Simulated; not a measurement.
System: Ta5Si3 (I4/mcm, No. 140). Method: PBE (PAW).

Numerical settings: plane-wave cutoff 500 eV, scalar-relativistic PAW data made under PBE.

Computed at the level's own relaxed cell.

### Question
What does this level give for the equilibrium volume per atom, equilibrium lattice constant a and lattice parameter c?

### Answer

- equilibrium volume per atom = 16.03 Å³/atom
- equilibrium lattice constant a = 6.556 Å
- lattice parameter c = 11.932 Å

Spin–orbit coupling is not included.

Computed values are for the static lattice.
